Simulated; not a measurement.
# CsGeBr3, pressure series

Take CsGeBr3 in the cubic perovskite structure (space group Pm-3m, No. 221; a = 5.609 Å; a cell from a computed database, its experimental status unchecked) as the base.

Cell and atoms are relaxed at each pressure.

All numbers come from PBE/PAW, no SOC.

| case | band gap | shortest interatomic distance | density |
|---|---|---|---|
| base | 0.76 eV | 2.805 Å | 4.19 g/cm³ |
| pressure −2 GPa | … | … | … |
| pressure −1 GPa | 0.96 eV | 2.851 Å | 3.99 g/cm³ |
| pressure 1.8 GPa | 0.44 eV | 2.742 Å | 4.48 g/cm³ |
| pressure 4.2 GPa | 0.06 eV | 2.679 Å | 4.80 g/cm³ |
| pressure 9 GPa | zero | 2.593 Å | 5.30 g/cm³ |
| pressure 18 GPa | zero | 2.490 Å | 5.99 g/cm³ |
| pressure 30 GPa | zero | 2.401 Å | 6.68 g/cm³ |
| pressure 45 GPa | zero | 2.324 Å | 7.36 g/cm³ |
| pressure 60 GPa | zero | 2.269 Å | 7.91 g/cm³ |

Problem. Some entries are withheld; estimate them.

Solution. 
- pressure −2 GPa, band gap: 1.18 eV
- pressure −2 GPa, shortest interatomic distance: 2.914 Å
- pressure −2 GPa, density: 3.74 g/cm³

A case with no gap was solved on a k-mesh chosen for an insulator, which is coarse for it. Load acts through the strain it causes; cell and atoms are relaxed under it. Stability against distortions was not tested. No other phases were tried under pressure. The final runs are not spin-polarised. Many cubic perovskites are stable only at high temperature; tilts and polar distortions were not tested. The zero or small gap of CsGeBr3 under pressure 4.2 GPa, CsGeBr3 under pressure 9 GPa, CsGeBr3 under pressure 18 GPa and CsGeBr3 under pressure 30 GPa can change with the level of theory.
